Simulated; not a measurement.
The reference is TiN in the rock salt structure (space group Fm-3m, No. 225; a = 4.248 Å; relaxed with 0.1 eV smearing). Axes: x, y, z lie along the cube axes.

Computed with DFT with PBE, PAW potentials and a 420 eV plane-wave cutoff, without spin-orbit coupling.

Base values:

| Quantity | Value |
|---|---|
| Pressure | 0.0 GPa |

One thing is altered: biaxial strain −4.81 %, plane normal [001], relaxed out of plane (Cartesian); in-plane vectors clamped, the third vector and the atoms free.

Task: What happens to the out-of-plane strain, pressure and energy relative to the base?

Result: The out-of-plane strain amounts to +2.25 %; the pressure (mean of the normal stresses, compression positive) goes from zero to 28.5 GPa; the energy rises by 109 meV/atom.

Whether these cells are dynamically stable was not tested. The final runs are not spin-polarised. An odd electron count without spin: TiN.
